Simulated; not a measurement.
Pressure series in GaN

Start from GaN in the wurtzite structure (space group P6_3mc, No. 186; a = 3.2184 Å, c = 5.2432 Å).

Cell and atoms are relaxed at each pressure.

Level of theory: PBE (PAW; 420 eV plane waves; no spin-orbit coupling).

```tsv
pressure (GPa)	band gap (eV)
-2	1.63
-1	?
0	1.71
0.9	1.74
2.1	1.79
4.5	1.87
9	2.02
15	2.20
```

Problem. Fit E_g = E₀ + αP + βP² to the rows shown and predict the withheld row.

Solution. Least squares on the printed values gives E₀ = 1.71 eV, α = 37.8 meV/GPa, β = -0.33 meV/GPa² (largest residual 0.00 eV); this predicts 1.67 eV, and the run gives 1.67 eV, in agreement.

Load acts through the strain it causes; cell and atoms are relaxed under it. No phonon test of stability was made. Under enough pressure wurtzite GaN turns to the denser rocksalt phase, which was not computed; that transition lies well above the pressures here.
